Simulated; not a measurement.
## HgTe: response to strain

Base system: HgTe in the zinc blende structure (space group F-43m, No. 216; a = 6.5728 Å). Axes: x, y, z lie along the cube axes.

Strains are applied to the cell and any free atomic positions relax; under biaxial strain the out-of-plane vector relaxes too.

Calculations: r2SCAN/PAW, without spin-orbit coupling.

Candidates:
(a) biaxial strain −1.00 %, plane normal [001], relaxed out of plane
(b) biaxial strain −0.50 %, plane normal [001], relaxed out of plane
(c) biaxial strain −2.50 %, plane normal [001], relaxed out of plane

Notes on the quantities. energy relative to the base: free energy F.

**Question.** Order them by energy relative to the base, highest first.

**Answer.** (c) biaxial strain −2.50 %, plane normal [001], relaxed out of plane (+5.4 meV/atom), (a) biaxial strain −1.00 %, plane normal [001], relaxed out of plane (+0.8 meV/atom), (b) biaxial strain −0.50 %, plane normal [001], relaxed out of plane (+0.2 meV/atom)

Whether these cells are dynamically stable was not tested. The final runs are not spin-polarised.
